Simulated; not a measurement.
Sb2Te3: two layers a cell, second turned by 180° and not shifted, start P6_3/mmc

Consider Sb2Te3 in the Bi2Te3 type structure (space group R-3m, No. 166; a = 4.287 Å, c = 30.930 Å (hexagonal axes)).

The change: the layers are restacked (two layers a cell, second turned by 180° and not shifted, start P6_3/mmc; a/√3 is a third of the long diagonal of a hexagonal layer's cell, and shifts in brackets are in units of the in-plane vectors) and relaxed.

Calculations: r2SCAN+rVV10 (PAW, scalar-relativistic without spin-orbit coupling), earlier PAW set. k-mesh 9×9×2 (Γ-centred); smearing 0.05 eV (Fermi–Dirac), for the changed cell.

| quantity | base | changed | shift |
|---|---|---|---|
| volume per atom | 32.82 Å³ | 35.72 Å³ | +2.90 Å³ |
| shortest interatomic distance | 5.672 bohr | 5.656 bohr | -0.0154 bohr |
| energy relative to the base (σ→0) | 0 meV/atom | +29 meV/atom | +29 meV/atom |
| band gap | 0.27 eV | 0.58 eV | +0.31 eV |
| gap character (in this cell's own zone, which can be folded) | direct at Γ | indirect, Γ–M (43 % along) → Γ–M (14 % along) | – |

Spin-orbit coupling, missing from the scalar runs, can matter with Sb and Te. No phonon test of stability was made. The zero or small gap of Sb2Te3 can change with the level of theory. Labels are those of the standard path for the cell's own space group.
